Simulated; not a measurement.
```
CELL_PARAMETERS angstrom
      5.68508     0.00000     0.00000
     -2.84254     4.92342     0.00000
      0.00000     0.00000    31.20300
ATOMIC_POSITIONS crystal
  Se 0.33335 0.99995 0.29261
  Se 0.66660 0.66665 0.29261
  Se 0.00005 0.33340 0.29261
  Mo 0.33344 0.33336 0.34625
  Mo 0.66664 0.00009 0.34625
  Mo 0.99991 0.66656 0.34625
  Se 0.33432 0.00018 0.40040
  Se 0.66586 0.66568 0.40040
  Se 0.99982 0.33414 0.40040
  Al 0.00000 0.00000 0.48933
  Al 0.99972 0.49912 0.48821
  Al 0.49940 0.00028 0.48821
  Al 0.50088 0.50060 0.48821
  Al 0.83253 0.66589 0.56157
  Al 0.83335 0.16747 0.56157
  Al 0.33333 0.66667 0.56170
  Al 0.33411 0.16665 0.56157
  Al 0.66667 0.83333 0.63325
  Al 0.66667 0.33333 0.63332
  Al 0.16667 0.83333 0.63325
  Al 0.16667 0.33333 0.63325
  Al 0.00000 0.00000 0.70650
  Al 0.00000 0.50000 0.70656
  Al 0.50000 0.00000 0.70656
  Al 0.50000 0.50000 0.70656
```

Method: PBE+D3(BJ) (plane waves to 420 eV, PAW). Spin–orbit coupling is left out; the runs are not spin-polarised. Its k-point mesh 9×9×1, Fermi–Dirac width 0.05 eV. A dipole correction is on.

Problem. Name the layers and their stacking, and give its binding and band alignment.

Solution. Al-slab (2×2) on MoSe2 (√3×√3), started at antiparallel, no shift (MoSe2 trigonal-prismatic (1H); layers strained to one cell); the local minimum reached from a spacing of 2.9 Å, and another start can end elsewhere.
- step of the vacuum level across the stack (top less bottom): -0.26 eV
- in-plane strain of Al-slab against the same thin slab relaxed alone: +3.1 %
- interaction energy of the frozen layers: -49.4 meV/Å²
- interaction energy without the D3 term at this geometry: -6.1 meV/Å²
- work functions of the lower and upper faces: 4.08 and 3.82 eV
- estimate of the barrier from a rigid shift of the sheet's edges: withheld, since binding this strong or this close can mix the sheet's bands with the metal's
- work function of the free Al-slab face: 3.99 eV
- electron barrier by the Schottky–Mott rule, from the layers frozen as in the stack: 0.30 eV
